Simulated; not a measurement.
Start of a relaxation of (PbSe)13/(PbTe)7 rock salt (001) superlattice on PbSe:

```xyz
40
Lattice="4.3973 0.0000 0.0000 0.0000 4.3973 0.0000 0.0000 0.0000 64.2297" Properties=species:S:1:pos:R:3 pbc="T T T"
Pb     0.0000     0.0000     0.0000
Se     2.1987     2.1987     0.0000
Pb     2.1987     2.1987     3.1073
Se     0.0000     0.0000     3.1073
Pb     0.0000     0.0000     6.2146
Se     2.1987     2.1987     6.2146
Pb     2.1987     2.1987     9.3218
Se     0.0000     0.0000     9.3218
Pb     0.0000     0.0000    12.4291
Se     2.1987     2.1987    12.4291
Pb     2.1987     2.1987    15.5364
Se     0.0000     0.0000    15.5364
Pb     0.0000     0.0000    18.6437
Se     2.1987     2.1987    18.6437
Pb     2.1987     2.1987    21.7510
Se     0.0000     0.0000    21.7510
Pb     0.0000     0.0000    24.8583
Se     2.1987     2.1987    24.8583
Pb     2.1987     2.1987    27.9656
Se     0.0000     0.0000    27.9656
Pb     0.0000     0.0000    31.0729
Se     2.1987     2.1987    31.0729
Pb     2.1987     2.1987    34.1801
Se     0.0000     0.0000    34.1801
Pb     0.0000     0.0000    37.2874
Se     2.1987     2.1987    37.2874
Pb     2.1987     2.1987    40.5436
Te     0.0000     0.0000    40.5436
Pb     0.0000     0.0000    43.9486
Te     2.1987     2.1987    43.9486
Pb     2.1987     2.1987    47.3536
Te     0.0000     0.0000    47.3536
Pb     0.0000     0.0000    50.7586
Te     2.1987     2.1987    50.7586
Pb     2.1987     2.1987    54.1636
Te     0.0000     0.0000    54.1636
Pb     0.0000     0.0000    57.5686
Te     2.1987     2.1987    57.5686
Pb     2.1987     2.1987    60.9736
Te     0.0000     0.0000    60.9736
```

Calculation: PBE (plane waves to 420 eV, PAW). Spin–orbit coupling is left out. Its k-point mesh 7×7×1, Fermi–Dirac width 0.01 eV.

Held fixed: cell quantities a, b, angles; free forces relaxed under 0.02 eV/Å.

Q: What does it relax into, and how much energy is released?

A: The energy falls by 0.131 eV, and the end has space group P4/mmm, which the start had and the run cannot lower.

```xyz
40
Lattice="4.3973 0.0000 0.0000 0.0000 4.3973 0.0000 0.0000 0.0000 63.5396" Properties=species:S:1:pos:R:3 pbc="T T T"
Pb     0.0000     0.0000    -0.1865
Se     2.1987     2.1987    -0.2229
Pb     2.1987     2.1987     2.8861
Se     0.0000     0.0000     2.9005
Pb     0.0000     0.0000     6.0102
Se     2.1987     2.1987     6.0028
Pb     2.1987     2.1987     9.1118
Se     0.0000     0.0000     9.1143
Pb     0.0000     0.0000    12.2247
Se     2.1987     2.1987    12.2233
Pb     2.1987     2.1987    15.3331
Se     0.0000     0.0000    15.3335
Pb     0.0000     0.0000    18.4434
Se     2.1987     2.1987    18.4434
Pb     2.1987     2.1987    21.5536
Se     0.0000     0.0000    21.5533
Pb     0.0000     0.0000    24.6621
Se     2.1987     2.1987    24.6635
Pb     2.1987     2.1987    27.7749
Se     0.0000     0.0000    27.7725
Pb     0.0000     0.0000    30.8766
Se     2.1987     2.1987    30.8840
Pb     2.1987     2.1987    34.0006
Se     0.0000     0.0000    33.9862
Pb     0.0000     0.0000    37.0732
Se     2.1987     2.1987    37.1096
Pb     2.1987     2.1987    40.2387
Te     0.0000     0.0000    40.3611
Pb     0.0000     0.0000    43.6508
Te     2.1987     2.1987    43.5775
Pb     2.1987     2.1987    46.8909
Te     0.0000     0.0000    46.9300
Pb     0.0000     0.0000    50.2132
Te     2.1987     2.1987    50.2132
Pb     2.1987     2.1987    53.5354
Te     0.0000     0.0000    53.4963
Pb     0.0000     0.0000    56.7756
Te     2.1987     2.1987    56.8489
Pb     2.1987     2.1987    60.1876
Te     0.0000     0.0000    60.0652
```
